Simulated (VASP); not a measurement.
# BN: transverse stress against strain

BN (zinc blende, F-43m, 5.753 Å³/atom and stress up to 0.30 GPa in the relaxed cell, cube axes along x, y and z) under a strain ε along a cube axis (axis z), the other axes held. LDA in VASP (plane waves, PAW), 600 eV, 14×14×14 Γ-centred mesh, Gaussian smearing 0.05 eV; ions are relaxed, or left where forces stay under 0.02 eV/Å, within the symmetry of each cell. Stress is positive for a compressed cell.

Here s stands for strain and y for stress xx.

| strain (%) | stress xx (GPa) |
|---|---|
| -1.50 | 2.79 |
| -1.00 | 1.71 |
| -0.50 | 0.68 |
| 0.00 | -0.30 |
| 0.50 | -1.23 |
| 1.00 | -2.13 |
| 1.50 | -2.97 |
| 3.00 | ? |

Fit y against s with a straight line, and predict the withheld value at s = 3.00.

Means: s 0, y -0.207. About the means, the sum of products is -13.435 and the sum of squares of s is 7.0000; the slope is their ratio. Least squares gives y = -0.207 - 1.9193·s. Residuals (row less fit): 0.118, -0.002, -0.073, -0.093, -0.063, -0.004, 0.116; standard error 0.095 (degrees of freedom: 5). The slope gives the elastic constant C12 = 192 ± 4 GPa (± standard error of the fit, which holds the terms cut off). At the withheld row, y = -0.207 - 1.9193 × 3.0 = -5.965 GPa. The calculation gives -5.27 GPa, 0.695 GPa above the prediction (8.6 % of the range of y in the table). The row lies outside the fitted rows, so this is an extrapolation. From the scatter of the fitted rows alone, a prediction at this place has a standard error of 0.148 GPa, so the miss is 4.7 times that.

A polynomial of degree 2 through the 12 other runs of the series gives -5.24 there, so most of the miss is curvature that the fit leaves out. Rows are the converged runs of the series near zero and its far end, less any whose ions stayed unrelaxed beside relaxed ones; series whose fitted rows scatter by over a few per cent of the range, as at a crossing or softening among them, aren't shown in this form. Most that stay on the fit to the last digits aren't either.
